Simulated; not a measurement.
The reference is NiBr₂ in the CdCl2 type structure (space group R-3m, No. 166; a = 3.569 Å, c = 17.391 Å (hexagonal axes); ferromagnetic; layered, stacked along the Cartesian z axis).

Computed with PBEsol-D3(BJ), PAW, 420 eV (spin-orbit coupling left out).

For the base:

The pressure is 0.0 GPa. The smallest direct gap is 0.54 eV. The largest site moment is 1.35 μB.

Modification: every lattice vector is shortened by 1.85 %, atoms relaxed at fixed cell.

Problem. Predict the new energy relative to the base, pressure, smallest direct gap, mean deformation potential ΔEg/Δln V of the fundamental (indirect) gap and largest site moment.

Solution. The energy rises by 8.7 meV/atom; the pressure (mean of the normal stresses, compression positive) goes from zero to 2.6 GPa; the smallest direct gap drops by 0.186 eV, from 0.54 eV to 0.36 eV; the fundamental (indirect) gap drops from 0.32 eV to 0.15 eV, so its mean deformation potential ΔEg/Δln V comes out as +3.1 eV; the largest site moment hardly moves (1.35 μB against 1.34 μB).

The cells carry an imposed strain or load. Whether these cells are dynamically stable was not tested. No Hubbard U is applied and the magnetic state is the run's own (NiBr2 ferromagnetic); small cells can't hold the antiferromagnetic order that many such compounds have, so gaps and moments can be off. A gap here joins edges of opposite spin (a spin-flip gap). The zero or small gap of NiBr2 under isotropic strain −1.85 % can change with the level of theory.
